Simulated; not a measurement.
fcc Yb was calculated with r²SCAN (plane waves, PAW).

Settings: plane-wave cutoff 600 eV, 20×20×20 k mesh, Fermi–Dirac smearing of a width set by the program, no spin polarisation, scalar-relativistic PAW data made under PBE.

Cell (relaxed at this level):

```cif
data_Yb
_chemical_formula_sum 'Yb1'
_space_group_name_H-M_alt 'P 1'
_space_group_IT_number 1
_cell_length_a 3.67858
_cell_length_b 3.67858
_cell_length_c 3.67858
_cell_angle_alpha 60.000
_cell_angle_beta 60.000
_cell_angle_gamma 60.000
loop_
_space_group_symop_operation_xyz
  'x, y, z'
loop_
_atom_site_label
_atom_site_type_symbol
_atom_site_fract_x
_atom_site_fract_y
_atom_site_fract_z
_atom_site_occupancy
Yb1 Yb 0.00000 0.00000 0.00000 1
```

Question: What does this level give for the Voigt–Reuss–Hill bulk modulus, elastic constant C44, elastic constant C12 and elastic constant C11?

Answer: 
- Voigt–Reuss–Hill bulk modulus = 19.4 GPa
- elastic constant C44 = 20.3 GPa
- elastic constant C12 = 18.2 GPa
- elastic constant C11 = 21.7 GPa

Elastic constants are with the ions relaxed.

Spin–orbit coupling is not included.

Static lattice: no zero-point or thermal effects.
